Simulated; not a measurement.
An input (PBE, no spin-orbit coupling):

Input:
```yaml
crystal:
  lattice:
    - [5.7356074622, 0, 0]
    - [0, 5.7356074622, 0]
    - [0, 0, 5.8388483965]
  atoms:
    - { symbol: Cs, position: [0, 0, 0] }
    - { symbol: Pb, position: [0.5, 0.5, 0.5] }
    - { symbol: Cl, position: [0.5, 0, 0.5] }
    - { symbol: Cl, position: [0, 0.5, 0.5] }
    - { symbol: Cl, position: [0.5, 0.5, 0] }
basis: { ecutwfc: 420, ecutrho_ratio: 4, xc_grid: 2, fft_grid_basis: typed }
kpoints: { mp_grid: { grid: [6, 6, 6] } }
hamiltonian:
  xc: pbe
  dispersion: none
  pseudopotentials: { kind: paw }
scf: { occupations: { method: fermi_dirac, width: 0.05 }, convergence: { dr2_threshold: 0.0000000005 } }
relax: { f_tol: 0.005, max_steps: 50 }
output: { forces: true, stress: true }
checkpoint: { write: state.ck, write_every: 1000 }
```

### Question
Which symmetry and how many k-points will the program report, and about how many plane waves at Γ?

### Answer
Space group P4/mmm (ITA 123) with 16 operations, k-points 40 of 216, and 3775 plane waves at Γ.

### Question
And the final pressure?

### Answer
-0.36 GPa (compression positive).

The cells carry an imposed strain or load. No phonon test of stability was made. The cell was made from CsPbCl3 in the cubic perovskite structure (space group Pm-3m, No. 221) by this change: uniaxial strain ε_zz = +1.80 %. Many cubic perovskites are stable only at high temperature; tilts and polar distortions were not tested. This is not the structure that CsPbCl3 has at room temperature and ambient pressure.
